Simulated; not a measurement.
Consider the energy of configuration A over configuration B. The value is E(A) − E(B).

Cell A: a sheet of composition Cr2I6, 8 atoms, hexagonal cell of 6.99 Å (42.4 Å²), symmetry P-31m, 3.1 Å thick under 16 Å of vacuum, in-plane vectors relaxed; planes from bottom to top: I3 | Cr2 | I3; a model cell; spin state with PBE: moments up on 1 and down on 1 atoms, net moment 0.0 μB a cell, k-point mesh 6×6×1.
```
CrI3
1.0
    6.99466     0.00000     0.00000
   -3.49733     6.05755     0.00000
    0.00000     0.00000    19.10692
Cr I
2 6
Cartesian
  0.00000   4.03837   9.55346
  3.49733   2.01918   9.55346
  2.52457   0.00002  11.12247
 -1.26230   2.18633  11.12247
  2.23507   3.87121  11.12247
  4.47010   0.00002   7.98445
 -2.23507   3.87121   7.98445
  1.26230   2.18633   7.98445
```
Directions of the spins with PBE, in the order of the atoms (0 for none): + - 0 0 0 0 0 0.

Cell B: a sheet of composition Cr2I6, 8 atoms, hexagonal cell of 7.00 Å (42.4 Å²), symmetry P-31m, 3.1 Å thick under 16 Å of vacuum, in-plane vectors relaxed; planes from bottom to top: I3 | Cr2 | I3; a model cell; spin state with PBE: parallel moments, net moment 6.0 μB a cell, k-point mesh 6×6×1.
```xyz
8
Lattice="7.0008 0.0000 0.0000 -3.5004 6.0629 0.0000 0.0000 0.0000 19.1069" Properties=species:S:1:pos:R:3 pbc="T T T"
Cr     0.0000     4.0419     9.5535
Cr     3.5004     2.0210     9.5535
I      2.5188     0.0000    11.1164
I     -1.2594     2.1814    11.1164
I      2.2410     3.8815    11.1164
I      4.4819     0.0000     7.9905
I     -2.2410     3.8815     7.9905
I      1.2594     2.1814     7.9905
```

All numbers come from an electronic-structure code, plane waves with PAW, the program's default PAW set, cutoff 420 eV, 500 eV for r2SCAN. The structures are at rest with PBE; other levels are single points on them. HSE06 runs on coarser k-point meshes, mended by the PBE difference between the two meshes. Neutral cells; Fermi-Dirac smearing of at most 0.05 eV in the solids, energies taken to zero width. The lattices are those relaxed with PBE, so at other levels the solids can be strained, which adds to the spread. A dispersion term (D3(BJ), or D4 for r2SCAN) was computed beside these levels and is taken off wherever the name lacks it. Static lattices, no vibrational contributions. No structure search was made; lower ones may exist. The runs are scalar-relativistic, without spin-orbit coupling. The d electrons get no Hubbard U. Spin states are those reached from the starting moments, not proven ground states. Cell A has symmetry P-31m and got no random move, so less symmetric positions, which may lie lower, weren't tried. Cell B has symmetry P-31m and got no random move, so less symmetric positions, which may lie lower, weren't tried.

Question: What is the computed value (PBE)?

Answer: 0.03 eV per 8-atom cell for A less B: the sheet with parallel moments (B) lies lower. The gap is small because the two cells differ almost only in the order of their spins.

Question: How does the value move with the functional?

Answer: 
```
Functional  value (eV)  less PBE
----------  ----------  --------
r2SCAN            0.04      0.01
HSE06             0.04      0.01
```

The levels span only 0.01 eV, too little to tell them apart.
